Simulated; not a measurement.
GaN under a change: uniaxial strain ε_yy = +3.54 %

Take GaN in the wurtzite structure (space group P6_3mc, No. 186; a = 3.218 Å, c = 5.243 Å) as the base. Axes: x lies along a and z along c of the hexagonal cell.

Modification: the cell is stretched by 3.54 % along y with no lateral relaxation; the atoms relax in the strained cell.

All numbers come from DFT with PBE, PAW potentials and a 420 eV plane-wave cutoff, no spin-orbit coupling. Settings: 12×12×6 k-points, 0.05 eV Fermi–Dirac smearing.

```json
[
 {"quantity": "volume per atom", "base": "11.76 Å³", "changed": "12.17 Å³", "shift": "+0.416 Å³"},
 {"quantity": "space group", "base": "P6_3mc (No. 186)", "changed": "Cmc2_1 (No. 36)", "shift": "–"},
 {"quantity": "energy relative to the base (free energy F)", "base": "0 meV/atom", "changed": "+14 meV/atom", "shift": "+14 meV/atom"},
 {"quantity": "pressure (mean of the normal stresses, compression positive)", "base": "0.00 GPa", "changed": "-5.55 GPa", "shift": "-5.557 GPa"},
 {"quantity": "band gap", "base": "1.71 eV", "changed": "1.42 eV", "shift": "-0.29 eV"},
 {"quantity": "gap character", "base": "direct at Γ", "changed": "direct at Γ", "shift": "–"},
 {"quantity": "electron mass", "base": "0.14 mₑ along c, 0.16 mₑ across (at Γ)", "changed": "0.13 mₑ along z, 0.14 mₑ across (at Γ)", "shift": "–"},
 {"quantity": "hole mass", "base": "–", "changed": "0.14 mₑ along x, 2.6 mₑ along y, 2.2 mₑ along z (at Γ)", "shift": "–"},
 {"quantity": "valence-band top at Γ (three highest levels, from the VBM)", "base": "0.00, 0.00, -0.04 eV", "changed": "0.00, -0.04, -0.19 eV", "shift": "–"},
 {"quantity": "largest internal atomic displacement", "base": "–", "changed": "0.018 Å", "shift": "–"},
 {"quantity": "stress (xx, yy, zz, yz, xz, xy; compression positive)", "base": "–", "changed": "(-3.36, -10.73, -2.57, 0.00, 0.00, 0.00) GPa", "shift": "–"}
]
```

Final structure:

```xyz
4
Lattice="3.2184 0.0000 0.0000 -1.6092 2.8859 0.0000 0.0000 0.0000 5.2432" Properties=species:S:1:pos:R:3 pbc="T T T"
Ga     1.6092     0.9586     0.0115
Ga     0.0000     1.9273     2.6331
N      1.6092     0.9447     3.2666
N      0.0000     1.9412     0.6450
```

Effective masses come from finite differences of ±0.01 Å⁻¹. Stability against distortions was not tested. k-point labels follow each cell's own Brillouin zone.
